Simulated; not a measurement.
```xyz
32
Lattice="4.2423 -4.2454 -4.2382 4.2054 4.2054 4.2413 4.2454 -4.2377 4.2336" Properties=species:S:1:pos:R:3 pbc="T T T"
Al     6.3520    -6.3672    -0.0185
Ti     4.2189    -2.0777    -2.1811
Ti     4.2224    -4.2699     0.0796
Ti     6.3488    -2.0856     0.0601
Al     6.3518    -4.2400     2.1240
Al     8.4621    -2.1312     2.1304
Ti     2.1087    -2.1513     0.0134
Al     4.1966     0.0002     0.0172
Al     4.2350    -2.1191     2.1366
Al     6.3816    -0.0413     2.1089
Al     6.3696    -2.1650     4.2327
Al     0.0305    -0.0080     0.0021
Al     2.0732     0.0280     2.1211
Al     4.1909     2.0711     2.1254
Al     4.2042     0.0002     4.2145
Al     6.3528    -0.0531     6.3555
C      8.4696    -4.2389     2.1226
C      6.3275    -0.0296    -0.0063
C      6.3657    -2.1473     2.1202
N      4.2853    -4.2756    -2.1589
N      8.4466    -2.1614     4.2325
N      6.3456    -4.2493    -0.0265
C      4.2041    -0.0156     2.1110
C      2.1148    -2.1269    -2.1201
C      6.3523    -0.0237     4.2337
N      4.2277    -2.1393    -0.0110
C      4.2594    -4.2648     2.1253
N      2.1256     2.0659     2.0977
N      4.2076     2.1056     4.2285
N      2.1208     0.0118     0.0253
C      2.1240    -2.1008     2.1183
C      4.2410    -2.1326     4.2250
```

Calculation: PBE (plane waves to 420 eV, PAW). Scalar-relativistic, without spin–orbit coupling; the runs are not spin-polarised. Its k-point mesh 5×5×5, Fermi–Dirac width 0.05 eV.

### Question
Give the composition and order of this alloy cell, and its volume and bond lengths.

### Answer
A 32-atom cell of (Ti,Al)(N,C) started in the rock salt structure, site fractions Ti 0.250, Al 0.750, N 0.438, C 0.562, short-range order -0.06 in the first shell of the mixed sites (0 is random, a negative value favours unlike neighbours), space group P1 at the end.
The volume per atom is 9.44 Å³ and the Al–C bonds comes out as 2.120 Å on average, from 2.087 to 2.178 (44). The Al–N bonds is 2.098 Å on average, from 2.032 to 2.151 (28). The N–Ti bonds comes out as 2.150 Å on average, from 2.099 to 2.239 (14), the C–Ti bonds comes out as 2.081 Å on average, from 2.046 to 2.134 (10) and the relaxed cell keeps the rock salt arrangement, with six neighbours around each atom.
